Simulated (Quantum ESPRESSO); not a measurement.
A relaxation of the atoms of C (P-1, 2 atoms in the cell) with Quantum ESPRESSO.

Method of the run: PBE, SSSP 1.1.2 efficiency (PBE) pseudopotentials (plane waves; Quantum ESPRESSO).

Input as run:

```fortran
&CONTROL
   calculation = 'relax',
   prefix = 'scf',
   outdir = './out',
   pseudo_dir = './',
/
&SYSTEM
   ibrav = 0,
   nat = 2,
   ntyp = 1,
   ecutwfc = 45,
   ecutrho = 360,
   occupations = 'smearing',
   smearing = 'methfessel-paxton',
   degauss = 0.0036749,
/
&ELECTRONS
   conv_thr = 1e-10,
   mixing_beta = 0.5,
/
&IONS
   ion_dynamics = 'fire',
/
ATOMIC_SPECIES
C     12.0110  C.pbe-n-kjpaw_psl.1.0.0.UPF
CELL_PARAMETERS {angstrom}
   2.18163300     0.00000000     0.00000000
  -1.09081600     1.88934900     0.00000000
   0.00000000     0.00000000     3.54208500
ATOMIC_POSITIONS {bohr}
C     0.06686033    2.36838240    1.64500521
C     1.99448505    1.20196977    5.04856535
K_POINTS {automatic}
12 12 6  0 0 0
```

Log, with long lists cut:

```
     Self-consistent Calculation

     iteration #  1     ecut=    45.00 Ry     beta= 0.50

     Threshold (ethr) on eigenvalues was too large:
     Diagonalizing with lowered threshold

     total energy              =     -36.22584964 Ry
     estimated scf accuracy    <       0.00159300 Ry

     iteration #  2     ecut=    45.00 Ry     beta= 0.50

     total energy              =     -36.22588522 Ry
     estimated scf accuracy    <       0.00028026 Ry

     iteration #  3     ecut=    45.00 Ry     beta= 0.50

     total energy              =     -36.22591430 Ry
     estimated scf accuracy    <       0.00000707 Ry

   [... 2 blocks of this kind left out ...]

     iteration #  6     ecut=    45.00 Ry     beta= 0.50

     total energy              =     -36.22591603 Ry
     estimated scf accuracy    <          5.1E-10 Ry

     iteration #  7     ecut=    45.00 Ry     beta= 0.50
     End of self-consistent calculation

     Number of k-points >= 100: set verbosity='high' to print the bands.

     the Fermi energy is    10.1300 ev

!    total energy              =     -36.22591603 Ry
     estimated scf accuracy    <          5.5E-11 Ry
     smearing contrib. (-TS)   =      -0.00000196 Ry
     internal energy E=F+TS    =     -36.22591407 Ry

     convergence has been achieved in   7 iterations

     Forces acting on atoms (cartesian axes, Ry/au):

     atom    1 type  1   force =     0.01348435   -0.00438314   -0.01113060
     atom    2 type  1   force =    -0.01348435    0.00438314    0.01113060

     Total force =     0.025492     Total SCF correction =     0.000010

     Minimization using the FIRE algorithm

     FIRE input parameters:

   [... lines left out ...]
     the Fermi energy is     9.8347 ev
!    total energy              =     -36.39621063 Ry
     Total force =     0.001719     Total SCF correction =     0.000001
     Final energy =     -36.3962106337 Ry
     new unit-cell volume =     98.52568 a.u.^3 (    14.60000 Ang^3 )
   [... lines left out ...]
     density =      2.73216 g/cm^3

CELL_PARAMETERS (angstrom)
   2.181633000   0.000000000   0.000000000
  -1.090816000   1.889349000   0.000000000
   0.000000000   0.000000000   3.542085000

ATOMIC_POSITIONS (bohr)
C                1.0345362661        1.7820756023        1.5051462680
C                1.0268091139        1.7882765677        5.1884242920
End final coordinates

   JOB DONE.
```

The run converged. 

Summary of the result:
| Item | Result |
|---|---|
| Free energy E − TS | -495.1957 eV |
| Fermi level (on the code's own zero) | 9.83 eV |
| Largest force (vector length) | 0.031 eV/Å |

The starting cell was generated: these elements placed on a structure prototype, without a prior relaxation; it need not be a known phase or ordering of this composition. Its atoms were displaced at random from the sites of space group no. 194. For this run, on top of that: atoms moved at random.

Cost on one core of a shared machine: roughly 20 min.
